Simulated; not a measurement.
## Sr3BiN, response to strain

The parent structure is Sr₃BiN in the anti-perovskite structure (space group Pm-3m, No. 221; a = 5.224 Å; a cell from a computed database, its experimental status unchecked). Axes: x, y, z lie along the cube axes.

Strains are applied to the cell and any free atomic positions relax; under biaxial strain the out-of-plane vector relaxes too.

Method: r2SCAN (plane waves to 500 eV, PAW, no spin-orbit coupling), earlier PAW set.

Notes on the quantities. pressure: mean of the normal stresses, compression positive.

```json
[
 {"change": "base", "band gap": "0.60 eV", "pressure": "-0.01 GPa", "space group": "Pm-3m (No. 221)"},
 {"change": "biaxial strain +0.14 %, plane normal [001], relaxed out of plane", "band gap": "0.59 eV", "pressure": "-0.10 GPa", "space group": "P4/mmm (No. 123)"},
 {"change": "biaxial strain −3.05 %, plane normal [111], relaxed out of plane", "band gap": "0.48 eV", "pressure": "2.57 GPa", "space group": "R-3m (No. 166)"},
 {"change": "isotropic strain −3.34 %", "band gap": "0.40 eV", "pressure": "6.01 GPa", "space group": "Pm-3m (No. 221)"},
 {"change": "isotropic strain −2.35 %", "band gap": "0.47 eV", "pressure": "3.94 GPa", "space group": "Pm-3m (No. 221)"},
 {"change": "isotropic strain +1.59 %", "band gap": "0.67 eV", "pressure": "-2.04 GPa", "space group": "Pm-3m (No. 221)"},
 {"change": "uniaxial strain ε_zz = −2.80 %", "band gap": "0.39 eV", "pressure": "1.49 GPa", "space group": "P4/mmm (No. 123)"},
 {"change": "tensor shear ε_xz = +0.45 %", "band gap": "0.58 eV", "pressure": "0.00 GPa", "space group": "Cmmm (No. 65)"}
]
```

Spin-orbit coupling, missing from the scalar runs, can matter with Bi. Stability against distortions was not tested.

The program is an electronic-structure code.
